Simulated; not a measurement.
# Response to strain in TiO2

Consider TiO$_{2}$ in the rutile structure (space group P4_2/mnm, No. 136; a = 4.5912 Å, c = 2.9390 Å). Axes: x, y, z lie along a, b, c of the conventional cell.

Strains are applied to the cell and any free atomic positions relax; under biaxial strain the out-of-plane vector relaxes too.

Calculations: PBEsol (plane waves to 420 eV, PAW, no SOC).

Notes on the quantities. pressure: mean of the normal stresses, compression positive.

```json
[
 {"case": "base", "ratio −ε⊥/ε∥": "–", "width of the top valence band": "1.65 eV", "band gap": "1.87 eV", "pressure": "0.00 GPa"},
 {"case": "biaxial strain +0.60 %, plane normal [001], relaxed out of plane", "ratio −ε⊥/ε∥": "–", "width of the top valence band": "1.62 eV", "band gap": "1.88 eV", "pressure": "-1.44 GPa"},
 {"case": "biaxial strain +1.20 %, plane normal [001], relaxed out of plane", "ratio −ε⊥/ε∥": "0.61", "width of the top valence band": "1.59 eV", "band gap": "1.89 eV", "pressure": "-2.81 GPa"},
 {"case": "biaxial strain +2.40 %, plane normal [001], relaxed out of plane", "ratio −ε⊥/ε∥": "0.58", "width of the top valence band": "1.49 eV", "band gap": "1.93 eV", "pressure": "-5.32 GPa"},
 {"case": "biaxial strain +3.00 %, plane normal [001], relaxed out of plane", "ratio −ε⊥/ε∥": "0.56", "width of the top valence band": "1.46 eV", "band gap": "1.95 eV", "pressure": "-6.46 GPa"}
]
```

Whether these cells are dynamically stable was not tested. All final runs are without spin polarisation.

The program is a quantum-chemistry and plane-wave code.
